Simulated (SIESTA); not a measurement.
Converging the k-point mesh: a (110) slab of BAs (cut from a parent of space group no. 216; 8 atoms in the cell)

```
CELL_PARAMETERS angstrom
      4.76566     0.00000     0.00000
      0.00000     3.36983     0.00000
      0.00000     0.00000    19.05478
ATOMIC_POSITIONS crystal
  As 0.25000 0.75000 0.36736
  As 0.75000 0.25000 0.45578
  As 0.25000 0.75000 0.54422
  As 0.75000 0.25000 0.63264
  B  0.00000 0.75000 0.45578
  B  0.50000 0.25000 0.36736
  B  0.00000 0.75000 0.63264
  B  0.50000 0.25000 0.54422
```

Level of theory: GGA PBE, numerical atomic orbitals DZP, PseudoDojo PBE standard norm-conserving potentials (rewritten from UPF to PSML) run with SIESTA.

Base settings: XC.functional = GGA; XC.authors = PBE; potentials = PseudoDojo PBE standard; PAO.BasisSize = DZP; PAO.EnergyShift = 0.01 Ry; MeshCutoff = 300 Ry; kgrid.MonkhorstPack = 3 3 1; OccupationFunction = FD; ElectronicTemperature = 232.09 K; MaxSCFIterations = 150.

Only quantities that move along the ladder and can be compared are tabulated.

Core times come from one kind of shared machine, to one figure; runs under 30 s give none.

The starting cell has typed, rounded lattice constants, without a prior relaxation at this level. The slab is cut from that crystal, and its faces are unrelaxed. Its lattice was rescaled by up to half a per cent. Spin polarisation is off, though cut faces can carry moments; a gap of a slab can lie between surface states. Values carry the incompleteness of an atom-centred basis. In the base run, forces exceed 1 eV/Å.

Steps (kgrid.MonkhorstPack): 2 2 1; 2 3 1; 3 3 1; 3 4 1; 3 5 1; 4 5 1; 5 6 1; 5 7 1; 6 8 1; 7 10 1; 8 11 1; 10 13 1; 11 16 1; 13 18 1; 15 21 1; 18 25 1.

Task: What is the coarsest kgrid.MonkhorstPack that holds the free energy within 0.5 meV/atom of the last step, with all finer ones?

Result: 6 8 1; the step before is off by 0.69 meV/atom.

| kgrid.MonkhorstPack | free energy less the last step's (meV/atom) | largest difference of a force vector from the last step's (eV/Å) | core time / last (rough) |
|---|---|---|---|
| 2 2 1 | 230.89 | 0.296 | 0.7 |
| 2 3 1 | 66.24 | 0.198 | 0.4 |
| 3 3 1 | 55.95 | 0.238 | 0.4 |
| 3 4 1 | 16.99 | 0.053 | 0.7 |
| 3 5 1 | 6.40 | 0.186 | 0.4 |
| 4 5 1 | 4.83 | 0.095 | 0.6 |
| 5 6 1 | 1.88 | 0.018 | 0.6 |
| 5 7 1 | 0.69 | 0.043 | 0.5 |
| 6 8 1 | 0.32 | 0.018 | 0.5 |
| 7 10 1 | 0.06 | 0.019 | 0.8 |
| 8 11 1 | 0.03 | 0.002 | 0.7 |
| 10 13 1 | -0.01 | 0.006 | 0.6 |
| 11 16 1 | -0.01 | 0.005 | 0.9 |
| 13 18 1 | -0.01 | 0.004 | 1.0 |
| 15 21 1 | -0.01 | 0.002 | 1.0 |
| 18 25 1 | 0.00 | 0.000 | 1 |
